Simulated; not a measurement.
The reference is BP in the zinc blende structure (space group F-43m, No. 216; a = 4.520 Å). Axes: x, y, z lie along the cube axes.

Levels (PAW): PBEsol (420 eV, without spin-orbit coupling); r2SCAN (500 eV, spin-orbit coupling left out).

Its gap is 1.11 eV with PBEsol and 1.40 eV with r2SCAN.

The change: tensile biaxial strain of 0.77 % in the plane normal to [001], as in epitaxy on a mismatched substrate; the out-of-plane cell vector and the atoms relax.

With PBEsol the gap becomes 0.98 eV.

### Question
If the r2SCAN correction stayed the same, what would the r2SCAN gap be, and what does the r2SCAN run give?

### Answer
A rigid correction of +0.29 eV gives 1.27 eV. The r2SCAN run gives 1.25 eV, so the two effects roughly add.

Single points use the geometry relaxed with PBEsol. No phonon test of stability was made.
